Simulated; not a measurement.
A structure of (NaI)6/(KBr)6 rock salt (001) superlattice on KBr off equilibrium:

```yaml
crystal:
  lattice:
    - [4.73939, 0.00000, 0.00000]
    - [0.00000, 4.73939, 0.00000]
    - [0.00000, 0.00000, 39.34777]
  atoms:
    - { symbol: Na, position: [0.00000, 0.00000, 0.00000] }
    - { symbol: I, position: [0.50000, 0.50000, 0.00000] }
    - { symbol: Na, position: [0.50000, 0.50000, 0.08150] }
    - { symbol: I, position: [0.00000, 0.00000, 0.08150] }
    - { symbol: Na, position: [0.00000, 0.00000, 0.16299] }
    - { symbol: I, position: [0.50000, 0.50000, 0.16299] }
    - { symbol: Na, position: [0.50000, 0.50000, 0.24449] }
    - { symbol: I, position: [0.00000, 0.00000, 0.24449] }
    - { symbol: Na, position: [0.00000, 0.00000, 0.32599] }
    - { symbol: I, position: [0.50000, 0.50000, 0.32599] }
    - { symbol: Na, position: [0.50000, 0.50000, 0.40748] }
    - { symbol: I, position: [0.00000, 0.00000, 0.40748] }
    - { symbol: K, position: [0.00000, 0.00000, 0.49082] }
    - { symbol: Br, position: [0.50000, 0.50000, 0.49082] }
    - { symbol: K, position: [0.50000, 0.50000, 0.57599] }
    - { symbol: Br, position: [0.00000, 0.00000, 0.57599] }
    - { symbol: K, position: [0.00000, 0.00000, 0.66116] }
    - { symbol: Br, position: [0.50000, 0.50000, 0.66116] }
    - { symbol: K, position: [0.50000, 0.50000, 0.74633] }
    - { symbol: Br, position: [0.00000, 0.00000, 0.74633] }
    - { symbol: K, position: [0.00000, 0.00000, 0.83150] }
    - { symbol: Br, position: [0.50000, 0.50000, 0.83150] }
    - { symbol: K, position: [0.50000, 0.50000, 0.91667] }
    - { symbol: Br, position: [0.00000, 0.00000, 0.91667] }
```

The numbers are results of PBE (plane waves to 420 eV, PAW), not measurements. Spin–orbit coupling is left out. Its k-point mesh 5×5×1, Fermi–Dirac width 0.01 eV.

### Question
What forces act on the atoms (eV/Å, in the order given), and what is the pressure?

### Answer
| atom | Fx | Fy | Fz |
|---|---|---|---|
| Na1 | 0.000 | 0.000 | -0.144 |
| I2 | 0.000 | 0.000 | 0.303 |
| Na3 | 0.000 | 0.000 | -0.007 |
| I4 | 0.000 | 0.000 | -0.004 |
| Na5 | 0.000 | 0.000 | 0.000 |
| I6 | 0.000 | 0.000 | 0.000 |
| Na7 | 0.000 | 0.000 | 0.000 |
| I8 | 0.000 | 0.000 | 0.000 |
| Na9 | 0.000 | 0.000 | 0.007 |
| I10 | 0.000 | 0.000 | 0.004 |
| Na11 | 0.000 | 0.000 | 0.144 |
| I12 | 0.000 | 0.000 | -0.303 |
| K13 | 0.000 | 0.000 | 0.320 |
| Br14 | 0.000 | 0.000 | -0.159 |
| K15 | 0.000 | 0.000 | 0.002 |
| Br16 | 0.000 | 0.000 | 0.004 |
| K17 | 0.000 | 0.000 | 0.000 |
| Br18 | 0.000 | 0.000 | 0.000 |
| K19 | 0.000 | 0.000 | 0.000 |
| Br20 | 0.000 | 0.000 | 0.000 |
| K21 | 0.000 | 0.000 | -0.002 |
| Br22 | 0.000 | 0.000 | -0.004 |
| K23 | 0.000 | 0.000 | -0.320 |
| Br24 | 0.000 | 0.000 | 0.159 |

Pressure: -0.14 GPa.
